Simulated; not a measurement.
**KCl: H interstitial (started 2.21 Å from the nearest host atom), symmetric start**

Take a 16-atom supercell of KCl in the rock salt structure (space group Fm-3m, No. 225; a = 6.2437 Å) at its relaxed geometry as the base.

It is then changed as follows: one H atom is added at the centre of a square of two K and two Cl atoms (not at the roomier centre of a cube of four K and four Cl), starting 2.21 Å from the nearest host atom, atoms relaxed at fixed cell.

Computed with PBEsol (PAW, spin-orbit coupling left out). k-mesh 4×4×4 (Γ-centred); smearing 0.01 eV (Fermi–Dirac).

```json
[
 {"quantity": "pressure", "base": "0.0 GPa", "changed": "0.4 GPa", "shift": "+0.4 GPa"},
 {"quantity": "largest displacement of a host atom from its site in the perfect cell", "base": "–", "changed": "0.18 Å", "shift": "–"},
 {"quantity": "final site of the added atom", "base": "–", "changed": "2 Cl at 2.32 Å and 2 K at 2.38 Å (planar)", "shift": "–"}
]
```

Final structure:

```yaml
crystal:
  lattice:
    - [0.00000, 6.24370, 6.24370]
    - [6.24370, 0.00000, 6.24370]
    - [6.24370, 6.24370, 0.00000]
  atoms:
    - { symbol: Cl, position: [0.00000, 0.00000, 0.98739] }
    - { symbol: Cl, position: [0.00000, 0.00000, 0.51261] }
    - { symbol: Cl, position: [0.99570, 0.50191, 0.00119] }
    - { symbol: Cl, position: [0.00430, 0.49809, 0.49881] }
    - { symbol: Cl, position: [0.50191, 0.99570, 0.00119] }
    - { symbol: Cl, position: [0.49809, 0.00430, 0.49881] }
    - { symbol: Cl, position: [0.50000, 0.50000, 0.99391] }
    - { symbol: Cl, position: [0.50000, 0.50000, 0.50609] }
    - { symbol: K, position: [0.24721, 0.24721, 0.24907] }
    - { symbol: K, position: [0.24721, 0.24721, 0.75652] }
    - { symbol: K, position: [0.27005, 0.72995, 0.25000] }
    - { symbol: K, position: [0.25124, 0.74876, 0.75000] }
    - { symbol: K, position: [0.72995, 0.27005, 0.25000] }
    - { symbol: K, position: [0.74876, 0.25124, 0.75000] }
    - { symbol: K, position: [0.75279, 0.75279, 0.25093] }
    - { symbol: K, position: [0.75279, 0.75279, 0.74348] }
    - { symbol: H, position: [0.00000, 0.00000, 0.25000] }
```

In so small a cell the defect repeats every few ångströms: this is an ordered compound, not a dilute defect. The defect started on the symmetric site and kept its symmetry, so it may sit on a saddle. The defect cell is spin-polarised and ends with 1.0 μB.
